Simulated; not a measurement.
An input (PBE (plane waves to 420 eV, PAW, without spin-orbit coupling)):

Input:
```yaml
crystal:
  lattice:
    - [3.5723874899, 0, 0]
    - [-1.7861937449, 3.0937783184, 0]
    - [0, 0, 12.7191352782]
  atoms:
    - { symbol: Zr, position: [0.3333333333, 0.6666666667, 0.3993382436] }
    - { symbol: Zr, position: [0.6666666667, 0.3333333333, 0.6006617564] }
    - { symbol: Zr, position: [0.6666666667, 0.3333333333, 0.8993382436] }
    - { symbol: Zr, position: [0.3333333333, 0.6666666667, 0.1006617564] }
    - { symbol: B, position: [0, 0, 0.5] }
    - { symbol: B, position: [0, 0, 0] }
    - { symbol: Se, position: [0.6666666667, 0.3333333333, 0.25] }
    - { symbol: Se, position: [0.3333333333, 0.6666666667, 0.75] }
basis: { ecutwfc: 420, ecutrho_ratio: 4, xc_grid: 2, fft_grid_basis: typed }
kpoints: { mp_grid: { grid: [15, 15, 4] } }
hamiltonian:
  xc: pbe
  dispersion: none
  pseudopotentials: { kind: paw }
scf: { occupations: { method: fermi_dirac, width: 0.05 }, convergence: { dr2_threshold: 0.0000000008 } }
output: { forces: true, stress: true }
checkpoint: { write: state.ck, write_every: 1000 }
```

**Question.** Which symmetry and how many k-points will the program report, and about how many plane waves at Γ?

**Answer.** Space group P63/mmc (ITA 194) with 24 operations, k-points 81 of 900, and 2713 plane waves at Γ.

No phonon test of stability was made. The final runs are not spin-polarised. The cell is Zr$_{2}$BSe (space group P6_3/mmc, No. 194; the MAX phase boride Zr$_{2}$SeB of the Cr$_{2}$AlC type, which has been synthesised).
